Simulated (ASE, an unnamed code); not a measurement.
A thermal frame of CoSi2 (fluorite type), cell Co32Si64, begun in the crystal structure [in the CHGNet run: it stayed crystalline; mean temperature 821 K (target 800 K); density 4.80 g/cm³, volume +3 % from the start crystal's], from MD with the machine-learned potential CHGNet 0.3.0 in ASE at 800 K. The numbers are results of r2SCAN (plane waves, PAW; the unnamed code), not measurements.

| Property | Result |
|---|---|
| plane-wave cutoff | 500 eV |
| k-points | one point, (1/4, 1/4, 1/4) |
| Fermi-Dirac width | 0.086 eV |
| spin | not polarised; no spin-orbit coupling |

A check of the k-sampling: on the last frame of the same run a denser mesh moved the PBE forces by 0.047 eV/Å rms, the static pressure by 0.04 GPa and the free energy by 2 meV/atom. CHGNet's forces on these frames are only 0.58 times the DFT ones, so the atoms are displaced more than DFT's own dynamics would at this temperature.

```
CELL_PARAMETERS angstrom
     10.84091     0.00000     0.00000
      0.00000    10.84091     0.00000
      0.00000     0.00000    10.84091
ATOMIC_POSITIONS crystal
  Co 0.00870 0.03276 0.00954
  Si 0.16443 0.40250 0.39441
  Si 0.14366 0.15279 0.37534
  Co 0.02324 0.27808 0.26566
  Si 0.13987 0.15670 0.13328
  Si 0.15193 0.38576 0.13066
  Co 0.25035 0.99890 0.26532
  Si 0.41566 0.40128 0.13048
  Si 0.38560 0.11490 0.11057
  Co 0.27080 0.25335 0.02013
  Si 0.37779 0.12177 0.37222
  Si 0.39254 0.38997 0.40712
  Co 0.03269 0.00423 0.50206
  Si 0.12011 0.39364 0.90643
  Si 0.16035 0.13432 0.89295
  Co 0.02835 0.24895 0.78237
  Si 0.13911 0.15001 0.64621
  Si 0.14057 0.36406 0.64994
  Co 0.25170 0.01741 0.75808
  Si 0.39543 0.38116 0.66057
  Si 0.40808 0.12564 0.64851
  Co 0.27198 0.27328 0.51567
  Si 0.38063 0.14577 0.87419
  Si 0.40130 0.39151 0.89844
  Co 0.01525 0.52654 0.03025
  Si 0.15836 0.85965 0.38986
  Si 0.14013 0.62737 0.39983
  Co 0.03157 0.76666 0.27535
  Si 0.13831 0.64497 0.14359
  Si 0.12372 0.90048 0.12380
  Co 0.27537 0.51170 0.25502
  Si 0.37155 0.88194 0.10645
  Si 0.38722 0.65549 0.14335
  Co 0.25528 0.75828 0.00167
  Si 0.38672 0.61284 0.38077
  Si 0.37083 0.89169 0.36814
  Co 0.01354 0.51506 0.52588
  Si 0.15044 0.88667 0.88176
  Si 0.14453 0.62527 0.89194
  Co 0.01257 0.76887 0.78100
  Si 0.16192 0.64098 0.64801
  Si 0.13592 0.87769 0.64285
  Co 0.25526 0.49590 0.77508
  Si 0.40979 0.85923 0.63716
  Si 0.39928 0.63095 0.64062
  Co 0.28080 0.74700 0.51602
  Si 0.39650 0.64145 0.88057
  Si 0.41670 0.87633 0.85906
  Co 0.51329 0.00707 0.00774
  Si 0.63876 0.37354 0.39112
  Si 0.64848 0.12983 0.41046
  Co 0.51123 0.25298 0.24803
  Si 0.63795 0.13637 0.10919
  Si 0.64930 0.41210 0.13664
  Co 0.76690 0.05066 0.25333
  Si 0.89063 0.39201 0.15332
  Si 0.90311 0.16883 0.12591
  Co 0.74548 0.27021 0.01611
  Si 0.91953 0.11345 0.37779
  Si 0.89685 0.39727 0.40341
  Co 0.52885 0.01702 0.52235
  Si 0.64457 0.40585 0.87941
  Si 0.65964 0.14560 0.87626
  Co 0.52503 0.25734 0.75293
  Si 0.68122 0.13849 0.63575
  Si 0.66078 0.38286 0.62891
  Co 0.78298 0.02340 0.76640
  Si 0.90157 0.39346 0.63148
  Si 0.91046 0.12183 0.62738
  Co 0.79544 0.26297 0.52682
  Si 0.89661 0.14337 0.88686
  Si 0.90649 0.39259 0.91241
  Co 0.51425 0.52657 0.00981
  Si 0.64627 0.86646 0.39467
  Si 0.63452 0.63205 0.39516
  Co 0.52796 0.76814 0.26352
  Si 0.64338 0.65014 0.14146
  Si 0.65788 0.91176 0.14527
  Co 0.77907 0.52039 0.27716
  Si 0.88011 0.90621 0.16620
  Si 0.89252 0.63858 0.14546
  Co 0.78989 0.77203 0.03406
  Si 0.90680 0.63797 0.40443
  Si 0.90165 0.87434 0.38578
  Co 0.51378 0.49493 0.53990
  Si 0.65352 0.87567 0.87699
  Si 0.65055 0.66430 0.91502
  Co 0.53654 0.75849 0.75771
  Si 0.65795 0.61219 0.62822
  Si 0.65880 0.88518 0.63623
  Co 0.78368 0.51448 0.78005
  Si 0.92519 0.88499 0.65015
  Si 0.90380 0.62272 0.66328
  Co 0.77462 0.75065 0.50807
  Si 0.88977 0.65919 0.88818
  Si 0.89767 0.90310 0.91511
```

### Question
Give the forces on all atoms (eV/Å), the static pressure (no kinetic part).

### Answer

| atom | Fx Fy Fz |
|---|---|
| Co1 | 1.869 0.192 1.683 |
| Si2 | -1.824 -1.027 -0.148 |
| Si3 | 0.605 -0.566 0.980 |
| Co4 | -0.086 -0.031 0.070 |
| Si5 | -0.299 -1.770 1.022 |
| Si6 | -0.081 1.209 1.273 |
| Co7 | -0.997 1.438 -2.033 |
| Si8 | -1.561 -0.923 1.043 |
| Si9 | 0.242 0.971 2.253 |
| Co10 | 0.792 1.812 -1.315 |
| Si11 | 1.358 1.189 0.897 |
| Si12 | 0.673 -0.655 -1.452 |
| Co13 | 0.413 -0.507 0.330 |
| Si14 | 2.384 -0.430 -0.910 |
| Si15 | -1.516 -0.126 0.176 |
| Co16 | -1.066 1.703 -0.261 |
| Si17 | 0.903 -1.947 -1.282 |
| Si18 | 0.444 2.468 -0.264 |
| Co19 | 2.363 -1.017 -0.450 |
| Si20 | -1.157 0.156 -0.505 |
| Si21 | -1.068 0.173 -1.029 |
| Co22 | -0.424 -1.894 0.175 |
| Si23 | 1.906 -0.572 0.490 |
| Si24 | -0.460 -0.479 -0.778 |
| Co25 | -0.177 -1.305 -0.759 |
| Si26 | -0.573 1.119 1.235 |
| Si27 | 0.632 0.671 -0.585 |
| Co28 | -1.189 -0.575 -1.549 |
| Si29 | 0.854 -0.085 -0.051 |
| Si30 | 0.779 -0.898 0.272 |
| Co31 | -0.327 -0.386 -0.315 |
| Si32 | 0.987 0.875 1.648 |
| Si33 | 0.226 -0.793 -0.621 |
| Co34 | 0.876 0.203 -0.061 |
| Si35 | 1.514 2.200 1.458 |
| Si36 | 3.253 -1.612 1.567 |
| Co37 | 2.942 0.117 0.055 |
| Si38 | -0.779 0.645 0.624 |
| Si39 | -0.714 0.516 0.039 |
| Co40 | 1.637 -0.634 -0.741 |
| Si41 | -1.428 -0.771 0.179 |
| Si42 | 2.279 0.219 -0.454 |
| Co43 | 0.867 0.744 -0.261 |
| Si44 | -0.511 2.190 -1.436 |
| Si45 | 0.158 -0.857 0.672 |
| Co46 | -0.331 0.385 -0.229 |
| Si47 | -0.672 -0.367 0.255 |
| Si48 | -1.975 1.537 2.151 |
| Co49 | 0.660 -1.549 -1.993 |
| Si50 | 0.404 0.326 -0.289 |
| Si51 | 0.312 0.780 -1.516 |
| Co52 | 0.381 0.186 0.582 |
| Si53 | -1.065 -0.144 1.318 |
| Si54 | -0.363 -0.643 0.415 |
| Co55 | 0.117 -0.184 0.644 |
| Si56 | -0.100 0.906 -0.607 |
| Si57 | -0.887 -1.163 0.609 |
| Co58 | 2.432 1.362 -0.320 |
| Si59 | -1.127 1.847 0.338 |
| Si60 | 0.309 -0.262 -1.242 |
| Co61 | -0.466 -1.080 -0.051 |
| Si62 | -0.577 -1.063 0.684 |
| Si63 | -1.178 -0.391 0.373 |
| Co64 | 0.970 0.222 1.006 |
| Si65 | -2.410 -0.244 0.599 |
| Si66 | -0.170 -0.501 1.640 |
| Co67 | 0.113 -2.399 -0.552 |
| Si68 | -0.126 -0.674 2.319 |
| Si69 | 0.330 0.635 0.703 |
| Co70 | -1.008 -0.561 -2.169 |
| Si71 | -1.447 0.414 0.439 |
| Si72 | -2.024 -0.281 -1.101 |
| Co73 | 1.344 0.931 -0.022 |
| Si74 | 0.077 1.642 0.120 |
| Si75 | 0.205 -0.244 -0.225 |
| Co76 | -1.350 0.088 0.044 |
| Si77 | 0.422 -0.430 0.384 |
| Si78 | -1.554 -1.267 -0.314 |
| Co79 | -1.650 -0.249 -0.189 |
| Si80 | 1.838 -0.496 -1.592 |
| Si81 | 0.299 0.106 1.021 |
| Co82 | -2.096 0.519 -0.332 |
| Si83 | -0.234 -0.282 -1.034 |
| Si84 | -0.603 0.812 1.658 |
| Co85 | 0.870 0.469 -2.745 |
| Si86 | 0.712 2.691 0.889 |
| Si87 | 0.423 -2.316 -1.180 |
| Co88 | 0.755 -1.859 -0.263 |
| Si89 | 0.185 1.569 1.130 |
| Si90 | 0.038 0.172 -0.076 |
| Co91 | -0.715 -0.431 -0.334 |
| Si92 | -3.392 0.627 -1.254 |
| Si93 | 0.098 1.686 -1.546 |
| Co94 | -0.221 0.744 1.104 |
| Si95 | 0.047 -1.429 1.540 |
| Si96 | -0.321 -1.097 -1.672 |
static pressure (no kinetic part): -3.63 GPa
